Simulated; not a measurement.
Start of a relaxation of (AlN)1/(GaN)3 wurtzite (0001) superlattice on AlN:

```xyz
8
Lattice="3.1302 0.0000 0.0000 -1.5651 2.7108 0.0000 0.0000 0.0000 10.5205" Properties=species:S:1:pos:R:3 pbc="T T T"
Al     0.0000     1.8072     0.0000
N      0.0000     1.8072     1.8869
Ga     1.5651     0.9036     2.5492
N      1.5651     0.9036     4.5574
Ga     0.0000     1.8072     5.2196
N      0.0000     1.8072     7.2278
Ga     1.5651     0.9036     7.8901
N      1.5651     0.9036     9.8982
```

Method: PBE (plane waves to 420 eV, PAW). Scalar-relativistic, without spin–orbit coupling. Its k-point mesh 9×9×3, Fermi–Dirac width 0.01 eV.

Held fixed: cell quantities a, b, angles; free forces relaxed under 0.02 eV/Å.

**Question.** What does it relax into, and how much energy is released?

**Answer.** The energy falls by 0.036 eV, and the end has space group P3m1, which the start had and the run cannot lower.

```xyz
8
Lattice="3.1302 0.0000 0.0000 -1.5651 2.7108 0.0000 0.0000 0.0000 10.4872" Properties=species:S:1:pos:R:3 pbc="T T T"
Al     0.0000     1.8072    -0.0283
N      0.0000     1.8072     1.8728
Ga     1.5651     0.9036     2.5706
N      1.5651     0.9036     4.5378
Ga     0.0000     1.8072     5.2232
N      0.0000     1.8072     7.1913
Ga     1.5651     0.9036     7.8809
N      1.5651     0.9036     9.8567
```
